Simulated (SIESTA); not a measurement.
SIESTA 5.4.2, DFT, PBE, numerical atomic orbitals DZP, PseudoDojo PBE standard norm-conserving (rewritten from UPF to PSML): AlCo, atoms displaced (from the phase in space group 221, mp-284), 2 atoms, spin-polarised from a ferromagnetic start (3 μB on Co), ending non-magnetic. Basis and mesh were picked for this test and aren't claimed converged.

| Property | Value |
|---|---|
| cell | 2.82, 2.82, 2.82 Å; 90, 90, 90° |
| distance to the nearest atom | 2.42 to 2.42 Å |
| task | scf |
| k mesh | 10×10×10 |
| PAO.BasisSize | DZP |
| PAO.EnergyShift | 0.01 Ry |
| MeshCutoff | 300 Ry |
| ElectronicTemperature | 1000 K |
| MaxSCFIterations | 200 |
| SCF.DM.Tolerance | 0.0001 |
| Spin | polarized |
| Diag.ParallelOverK | true |
| SolutionMethod | diagon (default) |
| Diag.Algorithm | Divide-and-Conquer (default) |
| SCF.H.Tolerance | 0.001 eV (default) |
| k-points (for each spin) | 560 |
| basis orbitals | 32 |
| electrons | 20 |
| real-space mesh | 30×30×30 |

Settings of this run: SCF.Mixer.Method = Pulay, SCF.Mixer.Weight = 0.01, SCF.Mixer.History = 6, SCF.Mixer.Variant = stable, SCF.Mixer.Restart = 0, SCF.Mix = Hamiltonian; 2 ranks.

| iteration | FreeEng (eV) | dDmax | dHmax (eV) |
|---|---|---|---|
| 1 | -4213.651359 | 0.668601 | 24.626715 |
| 2 | -4215.117470 | 0.012807 | 23.278596 |
| 3 | -4227.098869 | 0.166856 | 0.998722 |
| 4 | -4227.089299 | 0.002079 | 1.378692 |
| 5 | -4227.397976 | 0.104182 | 0.688639 |
| 6 | -4227.323295 | 0.012829 | 1.761521 |
| 7 | -4227.339144 | 0.013763 | 1.972326 |
| 8 | -4227.242300 | 0.048309 | 1.907417 |
| 9 | -4227.263018 | 0.002742 | 1.697617 |
| 10 | -4227.489815 | 0.104899 | 0.454673 |
| 11 | -4227.500414 | 0.031762 | 0.098569 |
| 12 | -4227.499277 | 0.008608 | 0.159509 |
| 13 | -4227.500044 | 0.005900 | 0.103324 |
| 14 | -4227.500103 | 0.004537 | 0.113282 |
| 15 | -4227.500181 | 0.000438 | 0.108955 |
| 16 | -4227.499333 | 0.012387 | 0.106432 |
| 17 | -4227.501168 | 0.019705 | 0.019617 |
| 18 | -4227.501174 | 0.000138 | 0.003397 |
| 19 | -4227.501169 | 0.000825 | 0.005418 |
| 20 | -4227.501170 | 0.000125 | 0.004996 |
| 21 | -4227.501171 | 0.000242 | 0.004142 |
| 22 | -4227.501172 | 0.000077 | 0.004592 |
| 23 | -4227.501172 | 0.000123 | 0.004256 |
| 24 | -4227.501174 | 0.000594 | 0.003427 |
| 25 | -4227.501173 | 0.000445 | 0.004288 |
| 26 | -4227.501173 | 0.000040 | 0.004250 |
| 27 | -4227.501178 | 0.000525 | 0.001039 |
| 28 | -4227.501178 | 0.000002 | 0.000982 |

It converged after 28 SCF iterations.

Problem. The cycle is slow. Which setting should be changed?

Solution. Several could match; the one computed here: SCF.Mixer.Weight = 0.5 (14 SCF iterations), all else kept. The other changes of this size gave: SCF.Mixer.Weight = 0.15 (17); SCF.Mixer.Weight = 0.1 (20); SCF.Mixer.Weight = 0.02 (26). The first change moves the result by: energy equal as printed, forces (largest component) 0.043 meV/Å, pressure under 0.001 GPa, site moments under 0.001 μB. Counts are of single runs.
